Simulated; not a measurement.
Input:

```xyz
3
Lattice="0.0000 3.7310 3.7869 3.7310 0.0000 3.7869 3.7310 3.7310 0.0000" Properties=species:S:1:pos:R:3 pbc="T T T"
K      1.8655     1.8655     1.8935
K      5.5965     5.5965     5.6804
S      0.0000     0.0000     0.0000
```

No spin polarisation.

All numbers come from PBE, no spin-orbit coupling. Settings: 8×8×8 k-points, 0.05 eV Fermi–Dirac smearing.

Problem. Predict the pressure, gap character and electron mass.

Solution. The pressure (mean of the normal stresses, compression positive) comes out as -2.6 kbar and the gap character is indirect, M → Γ. The electron mass is 0.36 mₑ (at Γ).

The cells carry an imposed strain or load. Masses are band curvatures over ±0.01 Å⁻¹ around the edge. No phonon test of stability was made. The cell was made from K2S in the anti-fluorite structure (space group Fm-3m, No. 225) by this change: uniaxial strain ε_zz = +1.50 %.
